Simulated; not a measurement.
Seebeck coefficient (μV/K, mean over directions) of n-type Ge (Fd-3m) against carrier density, HSE06, rigid bands run with an electronic-structure code. Computed gap 0.77 eV; densities at which minority carriers matter at this gap, or further valleys turn the trend, are left out. Conductivity mass 0.121 mₑ (harmonic mean over directions), N_c = 9.4e18 cm⁻³ at 300 K.

```csv
electron density,300 K,500 K,800 K
3e18 cm⁻³,-325,-392,-461
1e19 cm⁻³,-226,-291,-359
3e19 cm⁻³,-145,-203,?
1e20 cm⁻³,-76,-120,-179
3e20 cm⁻³,?,-74,-120
1e21 cm⁻³,?,-52,-82
```

Q: Some entries are withheld; supply them.

A: 
- 3e19 cm⁻³, 800 K: -269
- 3e20 cm⁻³, 300 K: -43
- 1e21 cm⁻³, 300 K: -32

Rigid bands with a gap fixed in temperature, one relaxation time for all states, no polarons or phonon drag, and whether or not such doping can be reached. Spin-orbit coupling is left out. Geometry: cell and atoms relaxed with PBEsol.
